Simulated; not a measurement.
# Ni under a change: Ni → Mn

Consider Ni in the fcc (Cu type) structure (space group Fm-3m, No. 225; a = 3.478 Å; ferromagnetic).

The change: full substitution Ni → Mn; the structure is relaxed again.

Computed with an electronic-structure code, r2SCAN, PAW, cutoff 500 eV, no spin-orbit coupling. k-mesh 20×20×20 (Γ-centred); smearing 0.05 eV (Fermi–Dirac), for the changed cell.

```tsv
quantity	base	changed	shift
volume per atom	10.52 Å³	15.45 Å³	+4.93 Å³
density	9.27 g/cm³	5.91 g/cm³	-3.36 g/cm³
lattice parameter a	3.478 Å	3.953 Å	+0.475 Å
space group	Fm-3m (No. 225)	Fm-3m (No. 225)	–
shortest interatomic distance	2.459 Å	2.795 Å	+0.336 Å
band gap	zero	zero	–
magnetic state	ferromagnetic	ferromagnetic	–
largest site moment	0.81 μB	3.80 μB	+2.99 μB
```

Other magnetic orders, which the real material may have, were not ruled out. Whether these cells are dynamically stable was not tested. Real Mn is antiferromagnetic at low temperature and ambient pressure, an order that this cell doesn't hold. This is not the structure that Mn has at room temperature and ambient pressure.
